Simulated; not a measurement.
A structure of zinc blende HgSe, (111) cell, strained to MgTe (held in plane at the lattice of MgTe) off equilibrium:

```yaml
crystal:
  lattice:
    - [4.60327, 0.00000, 0.00000]
    - [-2.30163, 3.98654, 0.00000]
    - [0.00000, 0.00000, 10.59842]
  atoms:
    - { symbol: Hg, position: [0.00000, 0.00000, 0.00000] }
    - { symbol: Se, position: [0.00000, 0.00000, 0.25000] }
    - { symbol: Hg, position: [0.33333, 0.66667, 0.33333] }
    - { symbol: Se, position: [0.33333, 0.66667, 0.58333] }
    - { symbol: Hg, position: [0.66667, 0.33333, 0.66667] }
    - { symbol: Se, position: [0.66667, 0.33333, 0.91667] }
```

Method: PBE (plane waves to 420 eV, PAW). Spin–orbit coupling is left out. Its k-point mesh 9×9×3, Fermi–Dirac width 0.01 eV.

Q: What forces act on the atoms (eV/Å, in the order given), and what is the pressure?

A: 
| atom | Fx | Fy | Fz |
|---|---|---|---|
| Hg1 | 0.000 | 0.000 | -0.212 |
| Se2 | 0.000 | 0.000 | 0.212 |
| Hg3 | 0.000 | 0.000 | -0.212 |
| Se4 | 0.000 | 0.000 | 0.212 |
| Hg5 | 0.000 | 0.000 | -0.212 |
| Se6 | 0.000 | 0.000 | 0.212 |

Pressure: -1.78 GPa.
